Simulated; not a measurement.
# A thin layer of composition TiTe2 (3 atoms a cell, 3.4 Å from the lowest to the highest atom), built from the crystal TiTe2 of space group 164, at the in-plane lattice given

The numbers are results of PBE with D3(BJ) dispersion (plane waves to 420 eV, PAW), not measurements.

Slab: 3 atoms; k 9x9x1, smearing 0.1 eV, dipole-corrected; all atoms relaxed; symmetry of the start imposed; no spin, no spin-orbit, no U.

End structure:

```
CELL_PARAMETERS angstrom
      3.82421     0.00000     0.00000
     -1.91210     3.31186     0.00000
      0.00000     0.00000    20.50000
ATOMIC_POSITIONS crystal
  Te 0.66667 0.33333 0.38931
  Ti 0.00000 0.00000 0.47223
  Te 0.33333 0.66667 0.55514
```

- work function of the top face: 4.96 eV
- energy released by relaxation: 0.003 eV
- cost: roughly 80 core-seconds
